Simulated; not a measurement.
Functionals compared on a constructed model of the (111) surface of fcc Ag, a pseudomorphic layer of Ni in the host's stacking (bottom of the slab: a bare face, its two planes held), in the program (plane waves, PAW). The structure was relaxed with PBE; the other rows are single points on it. Cutoff 420 eV.

Set-up: 7 atoms, 14.2 Å thick at the start with caps and adatoms; mesh 15x15x1; 0.1 eV smearing; dipole correction on; 2 atoms held, the rest relaxed; held to the start's symmetry, so lower structures may exist; spin-polarised, ending with about 0.6 μB a cell; orders that need a larger cell were not tried, no spin-orbit, no U. In PBE it is, or lies within 0.01 eV a 1x1 cell of, the lowest of the 2 structures of its composition computed so far; subsurface sites and larger cells were not tried. These notes are the PBE run's.

| functional | work function of the top face (eV) | magnetic moment of the cell (μB) | rough cost of the single point |
|---|---|---|---|
| PBE | 4.73 | 0.64 | – |
| RPBE | ? | 0.64 | roughly 2.5 core-minutes |

Q: Fill in the missing entries.

A: 
- RPBE, work function of the top face (eV): 4.55

The program is a first-principles code.
